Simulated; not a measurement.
A 63-atom cell of Si vacancy in CoSi (P2_13), charge 0, off equilibrium (a step of a relaxation). Level of theory: PBE, PAW (plane waves to 420 eV). 4×4×4 shifted k-points, no spin polarisation. The relaxation began from host sites. No random moves were made, so the site's symmetry is held.

```
63
Lattice="8.861 0.000 0.000 0.000 8.861 0.000 0.000 0.000 8.861" Properties=species:S:1:pos:R:3 pbc="T T T"
Co     0.642     0.642     0.642
Co     1.573     3.788     2.858
Co     2.858     1.573     3.788
Co     3.788     2.858     1.573
Si     1.520     2.910     0.695
Si     2.910     0.695     1.520
Si     3.736     3.736     3.736
Co     0.642     0.642     5.073
Co     1.573     3.788     7.288
Co     2.858     1.573     8.218
Co     3.788     2.858     6.003
Si     0.695     1.520     7.340
Si     1.520     2.910     5.125
Si     2.910     0.695     5.951
Si     3.736     3.736     8.166
Co     0.642     5.073     0.642
Co     1.573     8.218     2.858
Co     2.858     6.003     3.788
Co     3.788     7.288     1.573
Si     0.695     5.951     2.910
Si     1.520     7.340     0.695
Si     2.910     5.125     1.520
Si     3.736     8.166     3.736
Co     0.642     5.073     5.073
Co     1.573     8.218     7.288
Co     2.858     6.003     8.218
Co     3.788     7.288     6.003
Si     0.695     5.951     7.340
Si     1.520     7.340     5.125
Si     2.910     5.125     5.951
Si     3.736     8.166     8.166
Co     5.073     0.642     0.642
Co     6.003     3.788     2.858
Co     7.288     1.573     3.788
Co     8.218     2.858     1.573
Si     5.125     1.520     2.910
Si     5.951     2.910     0.695
Si     7.340     0.695     1.520
Si     8.166     3.736     3.736
Co     5.073     0.642     5.073
Co     6.003     3.788     7.288
Co     7.288     1.573     8.218
Co     8.218     2.858     6.003
Si     5.125     1.520     7.340
Si     5.951     2.910     5.125
Si     7.340     0.695     5.951
Si     8.166     3.736     8.166
Co     5.073     5.073     0.642
Co     6.003     8.218     2.858
Co     7.288     6.003     3.788
Co     8.218     7.288     1.573
Si     5.125     5.951     2.910
Si     5.951     7.340     0.695
Si     7.340     5.125     1.520
Si     8.166     8.166     3.736
Co     5.073     5.073     5.073
Co     6.003     8.218     7.288
Co     7.288     6.003     8.218
Co     8.218     7.288     6.003
Si     5.125     5.951     7.340
Si     5.951     7.340     5.125
Si     7.340     5.125     5.951
Si     8.166     8.166     8.166
```

Q: Which atoms (counted from 1) feel the largest forces, and how much energy is released by the end of this relaxation?

A: 
| atom | Fx | Fy | Fz | size (eV/Å) |
|---|---|---|---|---|
| Si6 | -0.66 | 0.25 | 0.43 | 0.83 |
| Si13 | -0.25 | -0.43 | -0.66 | 0.83 |
| Si55 | 0.43 | 0.66 | -0.25 | 0.83 |
| Si5 | -0.33 | -0.43 | 0.62 | 0.82 |
| Si39 | 0.43 | -0.62 | -0.33 | 0.82 |
| Si38 | 0.62 | 0.33 | 0.43 | 0.82 |
Relaxation lowers the energy by 0.35 eV.
